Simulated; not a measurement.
A run: Sb with a change (In on a Sb site, started undisplaced); plane-wave PAW DFT at the PBE-D3(BJ) level (420 eV), no SOC, earlier PAW set.

Input:

Input:
```yaml
crystal:
  lattice:
    - [6.4823448877, 1.2475278553, 3.6796622075]
    - [-6.4823448877, 1.2475278553, 3.6796622075]
    - [-2.1607816292, -6.2376392764, 3.6796622075]
  atoms:
    - { symbol: In, position: [0.3151873051, 0.7757888919, 0.6181952394] }
    - { symbol: Sb, position: [0.3151873051, 0.2757888919, 0.1181952394] }
    - { symbol: Sb, position: [0.6485206384, 0.4424555586, 0.6181952394] }
    - { symbol: Sb, position: [0.6485206384, 0.9424555586, 0.1181952394] }
    - { symbol: Sb, position: [0.9818539717, 0.1091222253, 0.6181952394] }
    - { symbol: Sb, position: [0.9818539717, 0.6091222253, 0.1181952394] }
    - { symbol: Sb, position: [0.0181460283, 0.3908777747, 0.8818047606] }
    - { symbol: Sb, position: [0.0181460283, 0.8908777747, 0.3818047606] }
    - { symbol: Sb, position: [0.3514793616, 0.0575444414, 0.8818047606] }
    - { symbol: Sb, position: [0.3514793616, 0.5575444414, 0.3818047606] }
    - { symbol: Sb, position: [0.6848126949, 0.7242111081, 0.8818047606] }
    - { symbol: Sb, position: [0.6848126949, 0.2242111081, 0.3818047606] }
basis: { ecutwfc: 420, ecutrho_ratio: 4, xc_grid: 2, fft_grid_basis: typed }
kpoints: { mp_grid: { grid: [5, 6, 5] } }
hamiltonian:
  xc: pbe
  dispersion: d3bj
  pseudopotentials: { paw: { folder: ./paw }, kind: paw }
scf: { occupations: { method: fermi_dirac, width: 0.05 }, convergence: { dr2_threshold: 0.0000000012 } }
relax: { f_tol: 0.02, max_steps: 45 }
output: { forces: true, stress: true }
checkpoint: { write: state.ck, write_every: 1000 }
```

Output (explanatory and most iteration lines left out):

```
Relaxation: its limit of steps is 45 (relax.max_steps)
Pseudopotential: In, paw, valence charge 13
Pseudopotential: Sb, paw, valence charge 15
Crystal: 12 atoms, lattice volume = 357.085 Å³
Basis set: ecut = 420 eV, 7003 PW (Γ), exchange–correlation on 108×108×108 points (8 copies of the dense FFT grid, shifted against one another)
Bands: 107, of which v1, the nominal top of the filled ones, is band 89 counted from 1 (88 counted from 0)
Symmetry: 1 space group operations
Space group: P1 (ITA 1), of the structure as read, at distance tolerance 7.1e-5 Å
k-points: 76 of 150 (time reversal used)
Functional: x = pbe(κ = 0.804, μ = 0.2195149727645171), c = pbe(β = 0.06672455060314922)
SCF iter   1: F=—  HF=-76933.768672 eV  |F-HF|=—  |Δ(HF+E_count)|=         —  Δρ=1.70e-2  dr2=2.15e0  ethr=3.10e-3  ⟨swp⟩=6.1  Hψ=30465  notcnv=0  defer=118
SCF iter   2: F=—  HF=-76933.582104 eV  |F-HF|=—  |Δ(HF+E_count)|=   1.87e-1  Δρ=1.09e-2  dr2=9.91e-1  ethr=1.21e-3  ⟨swp⟩=2.0  Hψ=10018  notcnv=0  defer=590
SCF 1 converged in 12 iterations: F = -76933.430258 eV  dr2 = 9.73e-10
relax step   1: F+E_penalty+E_count = -76933.43025839 eV  Δ(F+E_penalty+E_count) = +0.000e0 eV  max|allowed force component| = 2.700e-1 eV/Å  Δτ_max = 0.0000 Å  (12 SCF iters, accepted)
Crystal: 12 atoms, lattice volume = 357.085 Å³
SCF iter   1: F=—  HF=-76933.452455 eV  |F-HF|=—  |Δ(HF+E_count)|=         —  Δρ=2.33e-3  dr2=1.71e-2  ethr=9.41e-6  ⟨swp⟩=2.1  Hψ=29372  notcnv=0  defer=534
SCF iter   2: F=—  HF=-76933.452248 eV  |F-HF|=—  |Δ(HF+E_count)|=   2.07e-4  Δρ=1.46e-3  dr2=7.67e-3  ethr=9.41e-6  ⟨swp⟩=1.0  Hψ=7557  notcnv=0  defer=534
SCF 2 converged in 10 iterations: F = -76933.452138 eV  dr2 = 5.18e-10
relax step   2: F+E_penalty+E_count = -76933.45213751 eV  Δ(F+E_penalty+E_count) = -2.188e-2 eV  max|allowed force component| = 2.162e-1 eV/Å  Δτ_max = 0.1164 Å  (10 SCF iters, accepted)
Crystal: 12 atoms, lattice volume = 357.085 Å³
SCF iter   1: F=—  HF=-76933.477472 eV  |F-HF|=—  |Δ(HF+E_count)|=         —  Δρ=9.76e-4  dr2=2.78e-3  ethr=1.59e-5  ⟨swp⟩=6.1  Hψ=23564  notcnv=0  defer=573
SCF iter   2: F=—  HF=-76933.477274 eV  |F-HF|=—  |Δ(HF+E_count)|=   1.98e-4  Δρ=5.74e-4  dr2=1.12e-3  ethr=1.56e-6  ⟨swp⟩=2.0  Hψ=9815  notcnv=0  defer=573
SCF 3 converged in 9 iterations: F = -76933.477261 eV  dr2 = 6.28e-10
relax step   3: F+E_penalty+E_count = -76933.47726121 eV  Δ(F+E_penalty+E_count) = -2.512e-2 eV  max|allowed force component| = 2.632e-2 eV/Å  Δτ_max = 0.0471 Å  (9 SCF iters, accepted)
Crystal: 12 atoms, lattice volume = 357.085 Å³
SCF iter   1: F=—  HF=-76933.477664 eV  |F-HF|=—  |Δ(HF+E_count)|=         —  Δρ=1.55e-4  dr2=7.54e-5  ethr=4.36e-7  ⟨swp⟩=4.8  Hψ=19006  notcnv=0  defer=574
SCF iter   2: F=—  HF=-76933.477667 eV  |F-HF|=—  |Δ(HF+E_count)|=   3.16e-6  Δρ=9.19e-5  dr2=2.96e-5  ethr=4.23e-8  ⟨swp⟩=2.0  Hψ=9651  notcnv=0  defer=574
SCF 4 converged in 7 iterations: F = -76933.477687 eV  dr2 = 6.68e-10
relax step   4: F+E_penalty+E_count = -76933.47768723 eV  Δ(F+E_penalty+E_count) = -4.260e-4 eV  max|allowed force component| = 9.368e-3 eV/Å  Δτ_max = 0.0071 Å  (7 SCF iters, accepted)
SCF converged after 7 iterations
Free energy (F): -76933.477687 eV
Internal energy: -76933.440783 eV  (E = F + TS)
E sigma→0 (E₀):  -76933.459235 eV
Entropy (-TS):   -0.036904 eV (-3.075 meV/atom)
Fermi energy:    10.051100 eV
  E_disp       = -5.563674  (pairwise vdW)
--- Forces (eV/Å), atoms counted from 1 ---
  atom   1  In    -0.00118356    -0.00539419     0.00868961
  atom   2  Sb    -0.00625267    -0.00773266     0.00250140
  atom   3  Sb     0.00050701    -0.00926177     0.00144482
  atom   4  Sb     0.00211179     0.00347328     0.00402126
  atom   5  Sb     0.00134263    -0.00524790     0.00569063
  atom   6  Sb     0.00045150    -0.00105217     0.00218433
  atom   7  Sb     0.00252036     0.00008734    -0.00505095
  atom   8  Sb    -0.00065844     0.00936797    -0.00231277
  atom   9  Sb     0.00279227     0.00574997    -0.00102400
  atom  10  Sb     0.00146457     0.00458620    -0.00884442
  atom  11  Sb    -0.00302314     0.00288206     0.00019316
  atom  12  Sb    -0.00007162     0.00254014    -0.00749181
--- Stress (GPa, compression-positive) ---
       -1.093652      -0.100203       0.098431
       -0.100203      -0.921624       0.211419
        0.098431       0.211419      -0.403574
  P = ⅓ Tr σ = -0.8063 GPa (-8.063 kbar)
--- Relaxed structure (4 steps of the walk, 4 accepted, 0 SCFs on fresh bases) ---
  atoms:
    - { symbol: In, position: [0.3175475699066932, 0.7768262371598309, 0.6199313227125269] }
    - { symbol: Sb, position: [0.312772551268621, 0.27674812705753893, 0.12011613049001306] }
    - { symbol: Sb, position: [0.6464169988732535, 0.44185197123871045, 0.6180182359927844] }
    - { symbol: Sb, position: [0.659802986888572, 0.9477929573944649, 0.119139736369893] }
    - { symbol: Sb, position: [0.9866902839813206, 0.11344548325891812, 0.6179443919071552] }
    - { symbol: Sb, position: [0.9773206908421936, 0.6057032544303088, 0.12034047833696321] }
    - { symbol: Sb, position: [0.01641105688920641, 0.3916342180445539, 0.88424176703786] }
    - { symbol: Sb, position: [0.01729615252232619, 0.8927188777782359, 0.3820190015337258] }
    - { symbol: Sb, position: [0.3513023856644838, 0.050517658569742274, 0.8784161070786591] }
    - { symbol: Sb, position: [0.35460552208059004, 0.5596118499151176, 0.37696044926090266] }
    - { symbol: Sb, position: [0.6818110449150019, 0.7278168162709543, 0.8753186772462511] }
    - { symbol: Sb, position: [0.6780227561677383, 0.21533254888162467, 0.38755370203326667] }
```

In so small a cell the defect repeats every few ångströms: this is an ordered compound, not a dilute defect. The In atom started exactly on the Sb site. The supercell has no symmetry beyond translations (P1), so symmetry did not restrict the relaxation of the atoms. All final runs are without spin polarisation. The cell was made from Sb in the A7 type structure (space group R-3m, No. 166) by this change: In on a Sb site. The defect cell is not spin-polarised.
